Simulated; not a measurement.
**A computed series for LuAlO3: pressure series**

Start from LuAlO₃ (space group P6_3/mmc, No. 194; a cell from a computed database, its experimental status unchecked).

```
LuAlO3
1.0
    3.36606     0.00000     0.00000
   -1.68303     2.91510     0.00000
    0.00000     0.00000    11.47328
Lu Al O
2 2 6
Direct
  0.00000   0.00000   0.50000
  0.00000   0.00000   0.00000
  0.66667   0.33333   0.75000
  0.33333   0.66667   0.25000
  0.66667   0.33333   0.59071
  0.33333   0.66667   0.40929
  0.33333   0.66667   0.09071
  0.66667   0.33333   0.90929
  0.00000   0.00000   0.75000
  0.00000   0.00000   0.25000
```

Cell and atoms are relaxed at each pressure.

Level of theory: PBEsol, PAW, cutoff 420 eV, spin-orbit coupling left out.

| variant | lattice parameter a | electron mass | band gap | hole mass | smallest direct gap |
|---|---|---|---|---|---|
| base | 336.6 pm | 0.43 mₑ along c, 0.33 mₑ across (at Γ) | 3.41 eV | 0.87 mₑ along c, 1.4 mₑ across (at K) | 3.78 eV |
| pressure −2 GPa | 337.9 pm | 0.43 mₑ along c, 0.33 mₑ across (at Γ) | 3.36 eV | 0.93 mₑ along c, 1.2 mₑ across (at K) | 3.72 eV |
| pressure −1 GPa | 337.2 pm | 0.43 mₑ along c, 0.33 mₑ across (at Γ) | 3.39 eV | 0.87 mₑ along c, 1.4 mₑ across (at K) | 3.75 eV |
| pressure 0.3 GPa | 336.4 pm | 0.44 mₑ along c, 0.34 mₑ across (at Γ) | 3.42 eV | 0.87 mₑ along c, 1.4 mₑ across (at K) | 3.79 eV |
| pressure 0.7 GPa | ? | 0.44 mₑ along c, 0.34 mₑ across (at Γ) | ? | 0.87 mₑ along c, 1.4 mₑ across (at K) | ? |
| pressure 1.5 GPa | 335.7 pm | 0.44 mₑ along c, 0.34 mₑ across (at Γ) | 3.46 eV | – | 3.83 eV |
| pressure 3 GPa | 334.7 pm | 0.44 mₑ along c, 0.34 mₑ across (at Γ) | 3.50 eV | 0.86 mₑ along c, 1.1 mₑ across (at K) | 3.87 eV |
| pressure 5 GPa | 333.6 pm | 0.45 mₑ along c, 0.34 mₑ across (at Γ) | 3.55 eV | 0.87 mₑ along c, 1.4 mₑ across (at K) | 3.92 eV |
| pressure 7.5 GPa | 332.2 pm | 0.45 mₑ along c, 0.34 mₑ across (at Γ) | 3.61 eV | – | 3.98 eV |
| pressure 10 GPa | 330.9 pm | 0.46 mₑ along c, 0.35 mₑ across (at Γ) | 3.67 eV | 0.87 mₑ along c, 1.5 mₑ across (at K) | 4.04 eV |

Question: Some entries are withheld; estimate them.

Answer: 
- pressure 0.7 GPa, lattice parameter a: 336.2 pm
- pressure 0.7 GPa, band gap: 3.43 eV
- pressure 0.7 GPa, smallest direct gap: 3.80 eV

Load acts through the strain it causes; cell and atoms are relaxed under it. Masses are band curvatures over ±0.01 Å⁻¹ around the edge. The hole masses across c scatter between 1.1 and 1.5 mₑ with no steady trend, so their jumps from row to row shouldn't be read as an effect of pressure. Whether these cells are dynamically stable was not tested. No other phases were tried under pressure.
